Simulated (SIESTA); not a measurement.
A short convergence ladder for ZnS (P3m1, 4 atoms in the cell)

```yaml
crystal:
  lattice:
    - [1.90045, -3.29168, 0.00000]
    - [1.90045, 3.29168, 0.00000]
    - [0.00000, 0.00000, 6.22870]
  atoms:
    - { symbol: Zn, position: [0.66667, 0.33333, 0.50803] }
    - { symbol: Zn, position: [0.33333, 0.66667, 0.00000] }
    - { symbol: S, position: [0.66667, 0.33333, 0.87500] }
    - { symbol: S, position: [0.33333, 0.66667, 0.37500] }
```

Base method: GGA PBEsol, numerical atomic orbitals DZP, PseudoDojo PBEsol standard norm-conserving potentials (rewritten from UPF to PSML) (SIESTA).

Base settings: XC.functional = GGA; XC.authors = PBEsol; potentials = PseudoDojo PBEsol standard; PAO.BasisSize = DZP; PAO.EnergyShift = 0.01 Ry; MeshCutoff = 300 Ry; kgrid.MonkhorstPack = 7 7 3; OccupationFunction = FD; ElectronicTemperature = 0.02 eV; MaxSCFIterations = 150.

**The width of Fermi-Dirac smearing**

The mesh stays at the base's, so the ladder's end is converged at best in this setting alone.

Only quantities that move along the ladder and can be compared are tabulated.

```tsv
ElectronicTemperature	free energy less the last step's (meV/atom)	pressure (GPa)	largest difference of a force vector from the last step's (eV/Å)	gap on the mesh (eV)
1 eV	-155.40	-0.59	0.093	2.597
0.5 eV	-5.39	-2.43	0.011	2.560
0.2 eV	-0.01	-2.58	0.000	2.556
0.1 eV	0.00	-2.58	0.000	2.556
```

Widest ElectronicTemperature that holds the forces within 0.02 eV/Å of the last step, with all finer ones: 0.5 eV; the step before is off by 0.093 eV/Å.

Widest ElectronicTemperature that holds the gap on the mesh within 0.02 eV of the last step, with all finer ones: 0.5 eV; the step before is off by 0.041 eV.

Widest ElectronicTemperature that holds the free energy within 5 meV/atom of the last step, with all finer ones: 0.2 eV; the step before is off by 5.4 meV/atom.

On the base run: the starting cell has typed, rounded lattice constants, without a prior relaxation at this level. Its lattice was rescaled by up to half a per cent. One atom was moved a little off its site on purpose. Values carry the incompleteness of an atom-centred basis.
